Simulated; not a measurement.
PbS (Cmcm, No. 63, 4 atoms in the cell; start mp-1018115; high-pressure phase) was calculated with dielectric-dependent PBEsol hybrid (PAW).

Numerical settings: plane-wave cutoff 460 eV, 6×6×6 k mesh, Fermi–Dirac smearing 0.01 eV, scalar-relativistic PAW data made under PBE.

Cell (relaxed with PBEsol):

```
PbS
1.0
    2.04887    -5.79433     0.00000
    2.04887     5.79433     0.00000
    0.00000     0.00000     4.23615
Pb S
2 2
Direct
  0.87305   0.12695   0.75000
  0.12695   0.87305   0.25000
  0.64104   0.35896   0.75000
  0.35896   0.64104   0.25000
```

Question: Estimate the band gap, smallest direct gap on the k points sampled and direct gap at Γ that the calculation returns.

Answer: 
- band gap = 1.24 eV
- smallest direct gap on the k points sampled = 1.25 eV
- direct gap at Γ = 5.54 eV

Note: cell and atoms aren't relaxed at this level.

Spin–orbit coupling is not included; with these elements it can move the gap by several tenths of an eV or more.

Computed values are for the static lattice.

Computing time: very roughly 9 core-minutes.

A start named mp-… is a Materials Project structure, which need not be a measured phase.
